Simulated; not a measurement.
Consider a periodic stack without vacuum, bcc Mo (1 1 0) on Si0.875Ge0.125, ordered (0 0 1), Ga on 2 of 4 substrate sites at each interface (film strained to the substrate, started from cuts of the bulks and a machine-learned relaxation; slabs Ga4Si30Ge2 and Mo45, which can lie off the formulas): substrate slab Ga4Si30Ge2, film Mo45, surface cells [[-1, 1], [-1, -1]] and [[-4, -1], [-3, -3]], film strained by -5.3 and +0.5 %, outermost planes GeSi/GeSi and Mo/Mo as cut (Ga then replaces the Ge of both outer substrate planes, leaving Ga and Si there), which need not be the usual terminations and can put a slab off its formula. Its start:

```yaml
crystal:
  lattice:
    - [7.77866, 0.00000, 0.03532]
    - [0.00000, 7.77866, -0.01281]
    - [0.11998, 1.89759, 22.98575]
  atoms:
    - { symbol: Ga, position: [0.40488, 0.51936, 0.06898] }
    - { symbol: Ga, position: [0.07441, 0.22140, 0.07012] }
    - { symbol: Si, position: [0.41520, 0.92898, 0.06081] }
    - { symbol: Si, position: [0.05888, 0.56421, 0.05476] }
    - { symbol: Ge, position: [0.51075, 0.47554, 0.26931] }
    - { symbol: Ge, position: [0.00642, 0.97290, 0.27258] }
    - { symbol: Si, position: [0.51441, 0.96582, 0.26858] }
    - { symbol: Si, position: [0.00665, 0.47487, 0.27102] }
    - { symbol: Si, position: [0.50152, 0.19848, 0.09528] }
    - { symbol: Si, position: [0.06357, 0.88978, 0.06122] }
    - { symbol: Si, position: [0.68080, 0.74382, 0.05853] }
    - { symbol: Si, position: [0.75904, 0.35525, 0.05423] }
    - { symbol: Si, position: [0.75501, 0.24217, 0.15292] }
    - { symbol: Si, position: [0.24376, 0.77049, 0.14465] }
    - { symbol: Si, position: [0.26392, 0.24737, 0.15548] }
    - { symbol: Si, position: [0.81263, 0.74239, 0.14955] }
    - { symbol: Si, position: [0.76402, 0.97727, 0.20776] }
    - { symbol: Si, position: [0.25284, 0.49839, 0.20790] }
    - { symbol: Si, position: [0.26141, 0.98263, 0.21268] }
    - { symbol: Si, position: [0.76583, 0.48379, 0.20892] }
    - { symbol: Ga, position: [0.52827, 0.23859, 0.47368] }
    - { symbol: Ga, position: [0.07921, 0.72582, 0.47483] }
    - { symbol: Si, position: [0.40918, 0.92048, 0.48045] }
    - { symbol: Si, position: [0.04302, 0.36773, 0.48042] }
    - { symbol: Si, position: [0.50959, 0.20093, 0.32745] }
    - { symbol: Si, position: [0.00368, 0.70487, 0.33315] }
    - { symbol: Si, position: [0.52151, 0.71194, 0.33185] }
    - { symbol: Si, position: [0.00533, 0.21483, 0.33210] }
    - { symbol: Si, position: [0.75232, 0.17680, 0.39016] }
    - { symbol: Si, position: [0.26713, 0.71460, 0.38484] }
    - { symbol: Si, position: [0.25901, 0.20666, 0.38856] }
    - { symbol: Si, position: [0.75549, 0.70222, 0.39957] }
    - { symbol: Si, position: [0.73535, 0.93206, 0.46655] }
    - { symbol: Si, position: [0.31235, 0.46052, 0.44334] }
    - { symbol: Si, position: [0.07438, 0.05181, 0.48172] }
    - { symbol: Si, position: [0.74698, 0.48568, 0.48056] }
    - { symbol: Mo, position: [0.91127, 0.89913, 0.56494] }
    - { symbol: Mo, position: [0.58732, 0.01865, 0.56606] }
    - { symbol: Mo, position: [0.92403, 0.56448, 0.56766] }
    - { symbol: Mo, position: [0.58720, 0.69330, 0.55335] }
    - { symbol: Mo, position: [0.91225, 0.22960, 0.56757] }
    - { symbol: Mo, position: [0.24664, 0.80586, 0.56907] }
    - { symbol: Mo, position: [0.58655, 0.36183, 0.57362] }
    - { symbol: Mo, position: [0.25672, 0.47561, 0.55547] }
    - { symbol: Mo, position: [0.26214, 0.14474, 0.55901] }
    - { symbol: Mo, position: [0.75023, 0.10088, 0.67006] }
    - { symbol: Mo, position: [0.41313, 0.21978, 0.66735] }
    - { symbol: Mo, position: [0.74683, 0.76771, 0.66630] }
    - { symbol: Mo, position: [0.41758, 0.88355, 0.66633] }
    - { symbol: Mo, position: [0.75076, 0.43904, 0.66908] }
    - { symbol: Mo, position: [0.08385, 0.99530, 0.66748] }
    - { symbol: Mo, position: [0.41658, 0.55440, 0.66560] }
    - { symbol: Mo, position: [0.08487, 0.65865, 0.66803] }
    - { symbol: Mo, position: [0.08750, 0.32567, 0.66541] }
    - { symbol: Mo, position: [0.57858, 0.30245, 0.76985] }
    - { symbol: Mo, position: [0.24795, 0.41323, 0.76875] }
    - { symbol: Mo, position: [0.58023, 0.96906, 0.76932] }
    - { symbol: Mo, position: [0.24696, 0.07947, 0.76904] }
    - { symbol: Mo, position: [0.57993, 0.63469, 0.76894] }
    - { symbol: Mo, position: [0.91563, 0.19091, 0.76924] }
    - { symbol: Mo, position: [0.24839, 0.74620, 0.76939] }
    - { symbol: Mo, position: [0.91426, 0.85661, 0.76891] }
    - { symbol: Mo, position: [0.91604, 0.52191, 0.76930] }
    - { symbol: Mo, position: [0.41195, 0.49763, 0.87342] }
    - { symbol: Mo, position: [0.08326, 0.61240, 0.86978] }
    - { symbol: Mo, position: [0.40798, 0.16889, 0.87145] }
    - { symbol: Mo, position: [0.07843, 0.27465, 0.87107] }
    - { symbol: Mo, position: [0.41036, 0.83375, 0.87074] }
    - { symbol: Mo, position: [0.74107, 0.38001, 0.87115] }
    - { symbol: Mo, position: [0.07654, 0.94477, 0.87210] }
    - { symbol: Mo, position: [0.74619, 0.05464, 0.87168] }
    - { symbol: Mo, position: [0.74634, 0.71727, 0.86849] }
    - { symbol: Mo, position: [0.25119, 0.71450, 0.97745] }
    - { symbol: Mo, position: [0.90800, 0.79644, 0.97434] }
    - { symbol: Mo, position: [0.24283, 0.37842, 0.97569] }
    - { symbol: Mo, position: [0.91734, 0.46184, 0.96490] }
    - { symbol: Mo, position: [0.23128, 0.04556, 0.97510] }
    - { symbol: Mo, position: [0.58732, 0.57646, 0.97211] }
    - { symbol: Mo, position: [0.89994, 0.12974, 0.97948] }
    - { symbol: Mo, position: [0.55795, 0.23895, 0.98305] }
    - { symbol: Mo, position: [0.57982, 0.91905, 0.96582] }
```

The start was prepared with a machine-learned potential, and the result is one local minimum, with the in-plane cell held and forces under 0.04 eV/Å; the film can end far from its bulk form.

Level of theory: PBE (plane waves to 420 eV, PAW). Spin–orbit coupling is left out; the runs are not spin-polarised; PBE gaps are too small against experiment. Its k-point mesh 4×4×1, Fermi–Dirac width 0.05 eV.

Problem. Predict the relaxed interface.

Solution. 
- interface area: 60.5 Å²
- period: 22.70 Å
- heights between the nearest atoms of the two slabs at the two interfaces: 1.88 and 1.82 Å
- Mo–Si contacts across the interfaces within 1.22 times the sum of covalent radii: 41, mean 2.74 Å
- Ga–Mo contacts across the interfaces within 1.22 times the sum of covalent radii: 15, mean 2.89 Å
